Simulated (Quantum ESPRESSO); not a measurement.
Quantum ESPRESSO 7.5, DFT, PBE, plane waves, PseudoDojo 0.5 standard norm-conserving PBE (local tails restored to the Coulomb form): Al(100) slab of 5 layers, 2x2 (Al20), unrelaxed, 20 atoms. Basis and mesh were picked for this test and aren't claimed converged.

| Property | Value |
|---|---|
| cell | 5.73, 5.73, 20.10 Å; 90, 90, 90° |
| task | scf |
| k mesh | 3×3×1 |
| ecutwfc | 40 Ry |
| ecutrho | 160 Ry |
| occupations | smearing |
| smearing | mv |
| degauss | 0.02 Ry |
| conv_thr | 2e-08 Ry |
| tprnfor | true |
| tstress | false |
| k-point pools (-nk) | 1 |
| diagonalization | david (default) |
| k-points computed | 3 |
| bands | 36 |
| electrons | 60 |
| G-vectors of the density | 152017 |
| FFT grid | 45×45×160 |
| symmetry operations | 16 |

One run each.

All on 8 ranks. Base settings, kept where nothing else is said: mixing_mode = plain (default), mixing_beta = 0.7 (default), mixing_ndim = 8 (default). The settings tried:
- mixing_mode = TF
- mixing_beta = 0.4
- mixing_beta = 0.2
- mixing_mode = local-TF, mixing_beta = 0.2
- mixing_mode = TF, mixing_beta = 1
- mixing_mode = TF, mixing_beta = 0.1
- mixing_mode = TF, mixing_beta = 0.2
- mixing_mode = local-TF, mixing_beta = 0.1
- mixing_mode = local-TF
- mixing_mode = local-TF, mixing_beta = 0.4
- mixing_ndim = 16
- mixing_ndim = 4
- mixing_beta = 0.1
- mixing_mode = TF, mixing_beta = 0.4
- mixing_beta = 1
- the base settings
- mixing_ndim = 2

Problem. Name the extremes by SCF iterations: fewest, most, and any that don't converge.

Solution. Fewest SCF iterations, with those close behind: mixing_beta = 0.4 (15); mixing_beta = 0.2 (16); mixing_mode = local-TF (17); mixing_ndim = 16 (17); the base settings (18); mixing_ndim = 4 (18). Most among those that reach the base run's result: mixing_mode = TF, mixing_beta = 0.1 (46); mixing_mode = TF, mixing_beta = 0.2 (41). All converged.

| setting | SCF iterations | end |
|---|---|---|
| mixing_beta = 0.4 | 15 | converged |
| mixing_beta = 0.2 | 16 | converged |
| mixing_mode = local-TF | 17 | converged |
| mixing_ndim = 16 | 17 | converged |
| the base settings | 18 | converged |
| mixing_ndim = 4 | 18 | converged |
| mixing_ndim = 2 | 22 | converged |
| mixing_mode = TF, mixing_beta = 1 | 23 | converged |
| mixing_mode = local-TF, mixing_beta = 0.2 | 24 | converged |
| mixing_mode = local-TF, mixing_beta = 0.4 | 24 | converged |
| mixing_mode = TF, mixing_beta = 0.4 | 26 | converged |
| mixing_beta = 1 | 30 | converged |
| mixing_mode = local-TF, mixing_beta = 0.1 | 31 | converged |
| mixing_mode = TF | 33 | converged |
| mixing_beta = 0.1 | 40 | converged |
| mixing_mode = TF, mixing_beta = 0.2 | 41 | converged |
| mixing_mode = TF, mixing_beta = 0.1 | 46 | converged |
